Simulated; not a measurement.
This concerns the formation energy of Mg6SbAsN2 (Fm-3m) from the elements. Reaction: As (R-3m) + Sb (R-3m) + 6 Mg (hcp) + N2 (gas) → Mg6SbAsN2 (Fm-3m). The sign is products less reactants. The value is per atom of the solid.

Mg6SbAsN2 (Fm-3m), 10 atoms in the cell; this is a structure built by hand that this text hasn't matched to a measured one, k-point mesh 8×8×8 on the run's own vectors.
```xyz
10
Lattice="0.0000 4.2482 4.2482 4.2482 0.0000 4.2482 4.2482 4.2482 0.0000" Properties=species:S:1:pos:R:3 pbc="T T T"
Mg     6.3723     4.2482     2.1241
Mg     6.3723     2.1241     4.2482
Mg     4.2482     6.3723     2.1241
As     0.0000     0.0000     0.0000
N      6.3723     6.3723     6.3723
Mg     2.1241     4.2482     2.1241
Mg     6.3723     6.3723     4.2482
Mg     4.2482     2.1241     2.1241
Sb     4.2482     4.2482     4.2482
N      2.1241     2.1241     2.1241
```

As (R-3m), 2 atoms in the cell, k-point mesh 12×12×12 on the run's own vectors. Conventional cell: a = b = 3.7838 Å, c = 10.1036 Å, α = β = 90.00°, γ = 120.00°.

Sb (R-3m), 2 atoms in the cell, k-point mesh 10×10×10 on the run's own vectors. Conventional cell: a = 4.3241 Å, b = 4.3241 Å, c = 11.0498 Å, α = 90.00°, β = 90.00°, γ = 120.00°.

Mg (hcp, P6₃/mmc), 2 atoms in the cell, k-point mesh 24×24×12 on the run's own vectors. Conventional cell: a = 3.1370 Å, b = 3.1370 Å, c = 5.1011 Å, α = 90.00°, β = 90.00°, γ = 120.00°.

An isolated N2 molecule (singlet) in a box of 11 × 11 × 13 Å.

Computed with an electronic-structure code (plane waves, PAW), the program's default PAW set, cutoff 420 eV, 500 eV for r2SCAN. The structures are at rest with PBE+D3(BJ); other levels are single points on them. HSE06 runs on coarser k-point meshes, mended by the PBE difference between the two meshes. Some cells are metallic or hold partly filled levels, where a hybrid on a coarse mesh is less sure. Neutral cells; Fermi-Dirac smearing of at most 0.10 eV in the solids, energies taken to zero width. The lattices are those relaxed with PBE+D3(BJ), so at other levels the solids can be strained, which adds to the spread. A dispersion term (D3(BJ), or D4 for r2SCAN) was computed beside these levels and is taken off wherever the name lacks it. No zero-point or thermal terms. The structures are the rest points that the relaxations reached, not proven lowest. Spin-orbit coupling is left out.

### Question
What is the computed value (r2SCAN)?

### Answer
-0.82 eV/atom, for As (R-3m) + Sb (R-3m) + 6 Mg (hcp) + N2 (gas) → Mg6SbAsN2 (Fm-3m).

### Question
List the value at the remaining levels and say how far they part.

### Answer
```json
[
 {"Level": "PBE", "value (eV/atom)": "-0.66", "less r2SCAN": "0.16"},
 {"Level": "PBE+D3(BJ)", "value (eV/atom)": "-0.76", "less r2SCAN": "0.06"},
 {"Level": "HSE06", "value (eV/atom)": "-0.75", "less r2SCAN": "0.07"}
]
```

The levels span 0.16 eV/atom, from r2SCAN (-0.82) to PBE (-0.66).

The program is a quantum-chemistry and plane-wave code.
